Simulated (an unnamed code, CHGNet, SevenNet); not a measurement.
**ZrSiO4 (I4₁/amd, No. 141): lattice parameter c by level of theory**

No measured value is used here.

| level (code) | value (Å) |
|---|---|
| CHGNet-r²SCAN (CHGNet) | 6.006 |
| SevenNet-0 (SevenNet) | 6.039 |
| SevenNet-l3i5 (SevenNet) | 6.042 |
| LDA (unnamed code) | 5.935 |
| PBE (unnamed code) | 6.024 |
| PBEsol (unnamed code) | 5.977 |
| PBE-D3(BJ) (unnamed code) | 6.006 |
| PBE-D4 (unnamed code) | 6.007 |
| r²SCAN (unnamed code) | 5.989 |
| r²SCAN-D4 (unnamed code) | 5.981 |
| r²SCAN+rVV10 (unnamed code) | 5.984 |

The unnamed code's density-functional and Hartree–Fock values are scalar-relativistic unless marked +SOC, with PAW data made under PBE.

Machine-learned potentials (CHGNet-r²SCAN, SevenNet-0, SevenNet-l3i5) are trained on DFT data, which may include these solids.

The unnamed code is a first-principles code.
